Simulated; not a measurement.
Some atoms of an NVE trajectory of MgO (rock salt), cell Mg32O32, begun in the crystal structure [in the run: it stayed crystalline; mean temperature 2816 K (target 2850 K); density 3.17 g/cm³, volume +13 % from the start crystal's; mean pressure 1.5 GPa against a target of 0; under uneven stress (diagonal components 0.7 GPa apart)]; time step 1.0 fs, velocity Verlet. Computed with r2SCAN (plane waves, PAW). On the run's last frame a denser k-mesh moved the forces by 0.008 eV/Å rms, the static pressure by 0.02 GPa and the free energy by -7 meV/atom, which is about how far such values are converged.

```
atom  mass (u)                 x y z (Å)                      v (Å/fs)                F (eV/Å)
----  --------  ------------------------  ----------------------------  ----------------------
O4      15.999  0.12746 2.34233 -0.12697  -0.013629 0.006082 -0.005301  -1.4757 -0.6704 0.1061
Mg14    24.305   0.16324 1.90104 6.33868  -0.000006 -0.005577 0.008244   -2.1512 0.3237 3.9315
O20     15.999  -0.26887 6.68607 0.18069    0.010174 0.021450 0.015459  0.5622 -1.7445 -0.7008
O41     15.999  6.33562 -0.38499 4.68965   -0.005745 0.016784 0.017992   1.1776 1.8909 -1.9104
O43     15.999   4.25271 0.21415 6.84829  0.000701 -0.004464 -0.008018  0.5164 -2.3722 -1.3340
Mg55    24.305   6.46925 4.09914 2.25353   0.007510 -0.003217 0.006130    0.8556 7.2870 0.6651
```

### Question
Give their positions one step later.

### Answer
x' = x + vΔt + FΔt²/(2m), with 1 eV/(Å·u) = 0.0096485 Å/fs².
```tsv
atom	x' y' z' (Å)
O4	0.11339 2.34821 -0.13224
Mg14	0.16281 1.89553 6.34770
O20	-0.25853 6.70699 0.19594
O41	6.33023 -0.36764 4.70707
O43	4.25356 0.20897 6.83987
Mg55	6.47693 4.09737 2.25979
```
